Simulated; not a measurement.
Start from SiSe2 (space group Ibam, No. 72; a = 6.301 Å, b = 9.302 Å, c = 5.856 Å; made of chains).

Structures relaxed with Kohn–Sham DFT with the PBEsol functional, run with PAW and 420 eV plane waves, spin-orbit coupling left out.

Base:

Simulated powder pattern, Cu Kα, λ = 1.54184 Å (kinematic, ideal powder, no thermal factors, no anomalous dispersion; the 8 strongest lines at most, above 2 %, up to 2θ = 90°):

| 2θ (°) | I/Imax (%) | hkl |
|---|---|---|
| 17.00 | 28 | (110) |
| 28.30 | 100 | (121) |
| 28.33 | 12 | (200) |
| 30.53 | 15 | (002) |
| 42.13 | 19 | (202) |
| 48.67 | 12 | (240) |
| 50.09 | 15 | (042) |
| 52.91 | 17 | (123) |

Now apply this change: cell and atoms relaxed at a pressure of 30 GPa.

Question: How do the reflections move or split?

Answer: 
Simulated powder pattern, Cu Kα, λ = 1.54184 Å (kinematic, ideal powder, no thermal factors, no anomalous dispersion; the 8 strongest lines at most, above 2 %, up to 2θ = 90°):

```tsv
2θ (°)	I/Imax (%)	hkl
33.81	22	(002)
35.00	100	(121)
35.27	14	(200)
41.32	10	(211)
49.65	24	(202)
61.25	19	(123)
62.61	10	(042)
63.12	11	(321)
```

The indices refer to the base's conventional cell; one index is shown for lines that coincide.

A case with no gap was solved on a k-mesh chosen for an insulator, which is coarse for it. Load acts through the strain it causes; cell and atoms are relaxed under it. No phonon test of stability was made. No other phases were tried under pressure. The final runs are not spin-polarised. No dispersion term is included in the PBEsol runs.
